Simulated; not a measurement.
Base system: PtGe (space group Pnma, No. 62; a = 5.7718 Å, b = 3.7130 Å, c = 6.1288 Å).

All numbers come from r2SCAN, PAW, 500 eV (spin-orbit coupling left out).

One change was made to it. Results:

The band gap remains zero; the density decreases by 5.33 g/cm³ to 8.21 g/cm³; the shortest interatomic distance falls by 15.6 pm (248.0 pm → 232.4 pm).

Name the change that was made.
A. Pt → Mo
B. Pt → Pd
C. Pt → Ni

C, Pt → Ni. For comparison, the density in the other runs: Pt → Pd gives 9.21 g/cm³; Pt → Mo gives 8.69 g/cm³.

Stability against distortions was not tested. As relaxed here, MoGe is a hypothetical phase, not in the database extracts checked. Seeded moments were not kept for Pt → Ni. The final runs are not spin-polarised. MoGe changed shape or symmetry markedly on relaxing and may have left the parent's structure type.
